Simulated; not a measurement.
## A computed series for Mg2Ge: response to strain

Start from Mg2Ge in the anti-fluorite structure (space group Fm-3m, No. 225; a = 6.421 Å). Axes: x, y, z lie along the cube axes.

Strains are applied to the cell with its other strains held at zero, and any free atomic positions relax.

Level of theory: plane-wave PAW DFT at the PBE level (unnamed code 420 eV), no spin-orbit coupling.

Notes on the quantities. energy relative to the base: free energy F.

```json
[
 {"case": "base", "electron mass": "0.55 mₑ along k, 0.19 mₑ across (at X)", "energy relative to the base": "0 meV/atom", "gap character": "indirect, Γ → X"},
 {"case": "uniaxial strain ε_zz = −3.00 %", "electron mass": "–", "energy relative to the base": "+6.9 meV/atom", "gap character": "–"},
 {"case": "uniaxial strain ε_zz = −2.00 %", "electron mass": "–", "energy relative to the base": "?", "gap character": "–"},
 {"case": "uniaxial strain ε_zz = −1.00 %", "electron mass": "0.54 mₑ along k, 0.19 mₑ across (at M)", "energy relative to the base": "+0.7 meV/atom", "gap character": "indirect, Γ → M"},
 {"case": "uniaxial strain ε_zz = −0.50 %", "electron mass": "0.55 mₑ along k, 0.19 mₑ across (at M)", "energy relative to the base": "+0.2 meV/atom", "gap character": "indirect, Γ → M"},
 {"case": "uniaxial strain ε_zz = +0.50 %", "electron mass": "0.55 mₑ along k, 0.19 mₑ across (at X)", "energy relative to the base": "+0.2 meV/atom", "gap character": "indirect, Γ → X"},
 {"case": "uniaxial strain ε_zz = +1.00 %", "electron mass": "0.55 mₑ along k, 0.19 mₑ across (at X)", "energy relative to the base": "+0.7 meV/atom", "gap character": "indirect, Γ → X"},
 {"case": "uniaxial strain ε_zz = +2.00 %", "electron mass": "0.54 mₑ along k, 0.19 mₑ across (at X)", "energy relative to the base": "+2.9 meV/atom", "gap character": "indirect, Γ → X"},
 {"case": "uniaxial strain ε_zz = +2.50 %", "electron mass": "0.54 mₑ along x, 0.19 mₑ along y, 0.20 mₑ along z (at X)", "energy relative to the base": "+4.4 meV/atom", "gap character": "indirect, Γ → X"},
 {"case": "uniaxial strain ε_zz = +3.00 %", "electron mass": "0.54 mₑ along x, 0.19 mₑ along y, 0.20 mₑ along z (at X)", "energy relative to the base": "+6.4 meV/atom", "gap character": "indirect, Γ → X"}
]
```

**Question.** Complete the table.

**Answer.** 
- uniaxial strain ε_zz = −2.00 %, energy relative to the base: +3.0 meV/atom

The mesh was chosen for an insulator and is coarse for the two cases that PBE makes gapless (−2 % and −3 %, dashes in the table). Masses are band curvatures over ±0.01 Å⁻¹ around the edge. Along k means along the line from Γ to the band edge. Stability against distortions was not tested. The final runs are not spin-polarised. k-point labels follow each cell's own Brillouin zone.
